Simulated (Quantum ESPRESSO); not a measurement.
**Quantum ESPRESSO run on SrNiGe (Pnma, 12 atoms in the cell): self-consistent single point**

Method: LDA (PZ), PSlibrary ultrasoft (LDA) pseudopotentials (plane waves; Quantum ESPRESSO).

The input file:

```fortran
&CONTROL
 calculation = 'scf',
 prefix = 'pwscf',
 outdir = './tmp',
 pseudo_dir = './',
 tprnfor = .true.,
 tstress = .true.,
/
&SYSTEM
 ibrav = 0,
 nat = 12,
 ntyp = 3,
 ecutwfc = 50,
 ecutrho = 350,
 occupations = 'smearing',
 smearing = 'fd',
 degauss = 0.0073499,
/
&ELECTRONS
 conv_thr = 1e-10,
 mixing_beta = 0.3,
/
ATOMIC_SPECIES
Sr    87.6200  Sr.pz-spn-rrkjus_psl.1.0.0.UPF
Ni    58.6934  Ni.pz-n-rrkjus_psl.1.0.0.UPF
Ge    72.6300  Ge.pz-n-rrkjus_psl.1.0.0.UPF
ATOMIC_POSITIONS {crystal}
Sr    0.1196500000    0.2500000000    0.6436200000
Sr    0.8803500000    0.7500000000    0.3563800000
Sr    0.3803500000    0.7500000000    0.1436200000
Sr    0.6196500000    0.2500000000    0.8563800000
Ni    0.1000000000    0.2500000000    0.9564000000
Ni    0.9000000000    0.7500000000    0.0436000000
Ni    0.4000000000    0.7500000000    0.4564000000
Ni    0.6000000000    0.2500000000    0.5436000000
Ge    0.3649300000    0.2500000000    0.3716300000
Ge    0.6350700000    0.7500000000    0.6283700000
Ge    0.1350700000    0.7500000000    0.8716300000
Ge    0.8649300000    0.2500000000    0.1283700000
K_POINTS {automatic}
5 7 3  0 0 0
CELL_PARAMETERS {bohr}
  10.8572324764     0.0000000000     0.0000000000
   0.0000000000     7.9113195235     0.0000000000
   0.0000000000     0.0000000000    21.5431234851
```

Output, abridged:

```
     file Ni.pz-n-rrkjus_psl.1.0.0.UPF: wavefunction(s)  3D renormalized
     Message from routine setup:
     using ibrav=0 with symmetry is DISCOURAGED, use correct ibrav instead
     G-vector sticks info
     --------------------
     sticks:   dense  smooth     PW     G-vecs:    dense   smooth      PW
     Sum        2387    1375    375               204651    88415   13153

     bravais-lattice index     =            0
     lattice parameter (alat)  =      10.8572  a.u.
     unit-cell volume          =    1850.4474 (a.u.)^3
     number of atoms/cell      =           12
     number of atomic types    =            3
     number of electrons       =        96.00
     number of Kohn-Sham states=           58
     kinetic-energy cutoff     =      50.0000  Ry
     charge density cutoff     =     350.0000  Ry
     scf convergence threshold =      1.0E-10
     mixing beta               =       0.3000
     number of iterations used =            8  plain     mixing
     Exchange-correlation= LDA
                           (   1   1   0   0   0   0   0)

     crystal axes: (cart. coord. in units of alat)
               a(1) = (   1.000000   0.000000   0.000000 )
               a(2) = (   0.000000   0.728668   0.000000 )
               a(3) = (   0.000000   0.000000   1.984219 )

     reciprocal axes: (cart. coord. in units 2 pi/alat)
               b(1) = (  1.000000  0.000000  0.000000 )
               b(2) = (  0.000000  1.372367  0.000000 )
               b(3) = (  0.000000  0.000000  0.503977 )

     ./Sr.pz-spn-rrkjus_psl.1.0.0.UPF
     Pseudo is Ultrasoft + core correction, Zval = 10.0
     Using radial grid of 1221 points,  6 beta functions with:
     Q(r) pseudized with 0 coefficients

     ./Ni.pz-n-rrkjus_psl.1.0.0.UPF
     Pseudo is Ultrasoft + core correction, Zval = 10.0
     Using radial grid of 1195 points,  6 beta functions with:
     Q(r) pseudized with 0 coefficients

     ./Ge.pz-n-rrkjus_psl.1.0.0.UPF
     Pseudo is Ultrasoft + core correction, Zval =  4.0
     Using radial grid of 1207 points,  4 beta functions with:
     Q(r) pseudized with 0 coefficients

     atomic species   valence    mass     pseudopotential
     Sr               10.00    87.62000     Sr( 1.00)
     Ni               10.00    58.69340     Ni( 1.00)
     Ge                4.00    72.63000     Ge( 1.00)

      8 Sym. Ops., with inversion, found ( 6 have fractional translation)

   Cartesian axes

     site n.     atom                  positions (alat units)
         1        Sr     tau(   1) = (   0.1196500   0.1821670   1.2770828  )
         2        Sr     tau(   2) = (   0.8803500   0.5465011   0.7071359  )
         3        Sr     tau(   3) = (   0.3803500   0.5465011   0.2849735  )
         4        Sr     tau(   4) = (   0.6196500   0.1821670   1.6992452  )
         5        Ni     tau(   5) = (   0.1000000   0.1821670   1.8977067  )
         6        Ni     tau(   6) = (   0.9000000   0.5465011   0.0865119  )
         7        Ni     tau(   7) = (   0.4000000   0.5465011   0.9055974  )
         8        Ni     tau(   8) = (   0.6000000   0.1821670   1.0786213  )
         9        Ge     tau(   9) = (   0.3649300   0.1821670   0.7373952  )
        10        Ge     tau(  10) = (   0.6350700   0.5465011   1.2468235  )
        11        Ge     tau(  11) = (   0.1350700   0.5465011   1.7295045  )
        12        Ge     tau(  12) = (   0.8649300   0.1821670   0.2547142  )

     number of k points=    24  Fermi-Dirac smearing, width (Ry)=  0.0073
                       cart. coord. in units 2pi/alat
        k(    1) = (   0.0000000   0.0000000   0.0000000), wk =   0.0190476
        k(    2) = (   0.0000000   0.0000000   0.1679922), wk =   0.0380952
        k(    3) = (   0.0000000   0.1960524   0.0000000), wk =   0.0380952
   [... 21 lines left out ...]

     Dense  grid:   204651 G-vectors     FFT dimensions: (  72,  48, 144)

     Smooth grid:    88415 G-vectors     FFT dimensions: (  50,  36, 100)

     Initial potential from superposition of free atoms

     starting charge      95.9711, renormalised to      96.0000

     Self-consistent Calculation

     iteration #  1     ecut=    50.00 Ry     beta= 0.30
     Davidson diagonalization with overlap
     ethr =  1.00E-02,  avg # of iterations =  5.7

     total energy              =    -728.01473578 Ry
     estimated scf accuracy    <       4.58004464 Ry

     iteration #  2     ecut=    50.00 Ry     beta= 0.30
     Davidson diagonalization with overlap
     ethr =  4.77E-03,  avg # of iterations =  5.3

     total energy              =    -725.94018171 Ry
     estimated scf accuracy    <      44.29255311 Ry

     iteration #  3     ecut=    50.00 Ry     beta= 0.30
     Davidson diagonalization with overlap
     ethr =  4.77E-03,  avg # of iterations =  3.1

     total energy              =    -729.57857188 Ry
     estimated scf accuracy    <       0.49601711 Ry

   [... 14 blocks of this kind left out ...]

     iteration # 18     ecut=    50.00 Ry     beta= 0.30
     Davidson diagonalization with overlap
     ethr =  1.29E-13,  avg # of iterations =  6.1

     total energy              =    -729.67402209 Ry
     estimated scf accuracy    <          2.1E-10 Ry

     iteration # 19     ecut=    50.00 Ry     beta= 0.30
     Davidson diagonalization with overlap
     ethr =  1.29E-13,  avg # of iterations =  2.2

     End of self-consistent calculation

          k = 0.0000 0.0000 0.0000 ( 11037 PWs)   bands (ev):

   -27.3776 -27.3692 -27.3512 -27.3428  -9.5748  -9.5623  -9.5511  -9.4801
    -9.4461  -9.4156  -9.3855  -9.3725  -9.3428  -9.3424  -9.3417  -9.3372
    -1.7735  -1.2980  -0.6138  -0.2141   4.3429   4.4248   4.9143   5.0555
     5.2219   5.2533   5.4390   5.4459   5.7339   5.7913   5.7923   5.9434
     5.9618   6.1390   6.1450   6.1823   6.2521   6.3098   6.3492   6.4837
     6.6614   6.7038   6.7954   6.9165   7.4017   7.4821   7.6368   8.1123
     8.4783   8.6202   8.9064   9.1038   9.2823   9.7585  10.1442  10.2784
    10.5066  10.5706

          k = 0.0000 0.0000 0.1680 ( 11022 PWs)   bands (ev):

   -27.3759 -27.3719 -27.3485 -27.3445  -9.5768  -9.5696  -9.5347  -9.5051
    -9.4109  -9.4106  -9.3981  -9.3655  -9.3600  -9.3474  -9.3391  -9.3343
    -1.6821  -1.4568  -0.4737  -0.2863   4.3609   4.4014   4.9640   5.0432
     5.2288   5.2444   5.4417   5.4450   5.6300   5.7211   5.9063   5.9077
     6.0063   6.1282   6.1353   6.1370   6.2736   6.3012   6.4117   6.4699
     6.6672   6.6826   6.9183   6.9839   7.4803   7.5219   7.5995   7.7621
     8.3792   8.4573   9.0181   9.2821   9.5172   9.8345   9.9099  10.1137
    10.5918  10.6324

   [... 22 blocks of this kind left out ...]

     the Fermi energy is     7.9524 ev

!    total energy              =    -729.67402209 Ry
     estimated scf accuracy    <          2.1E-11 Ry
     smearing contrib. (-TS)   =      -0.01631040 Ry
     internal energy E=F+TS    =    -729.65771169 Ry

     The total energy is F=E-TS. E is the sum of the following terms:
     one-electron contribution =    -253.47548879 Ry
     hartree contribution      =     198.27957531 Ry
     xc contribution           =    -264.04377289 Ry
     ewald contribution        =    -410.41802531 Ry

     convergence has been achieved in  19 iterations

     Forces acting on atoms (cartesian axes, Ry/au):

     atom    1 type  1   force =     0.00205567   -0.00000000   -0.00271646
     atom    2 type  1   force =    -0.00205567   -0.00000000    0.00271646
     atom    3 type  1   force =    -0.00205567    0.00000000   -0.00271646
     atom    4 type  1   force =     0.00205567    0.00000000    0.00271646
     atom    5 type  2   force =    -0.00699204    0.00000000   -0.00100177
     atom    6 type  2   force =     0.00699204   -0.00000000    0.00100177
     atom    7 type  2   force =     0.00699204   -0.00000000   -0.00100177
     atom    8 type  2   force =    -0.00699204    0.00000000    0.00100177
     atom    9 type  3   force =     0.00394994   -0.00000000    0.01078080
     atom   10 type  3   force =    -0.00394994    0.00000000   -0.01078080
     atom   11 type  3   force =    -0.00394994    0.00000000    0.01078080
     atom   12 type  3   force =     0.00394994    0.00000000   -0.01078080

     Total force =     0.027808     Total SCF correction =     0.000008

          total   stress  (Ry/bohr**3)                   (kbar)     P=      -48.22
  -0.00029918   0.00000000   0.00000000          -44.01        0.00        0.00
   0.00000000  -0.00037394   0.00000000            0.00      -55.01        0.00
   0.00000000   0.00000000  -0.00031024            0.00        0.00      -45.64

   JOB DONE.
```

The run converged in 19 iterations.

The starting cell comes from a database of computed structures (which also holds hypothetical and non-ambient phases and stackings), without a prior relaxation at this level. Spin polarisation is off. With a pressure of about -5 GPa the cell is away from its equilibrium volume at this level.

Cost on one core of a shared machine: roughly 10 min.
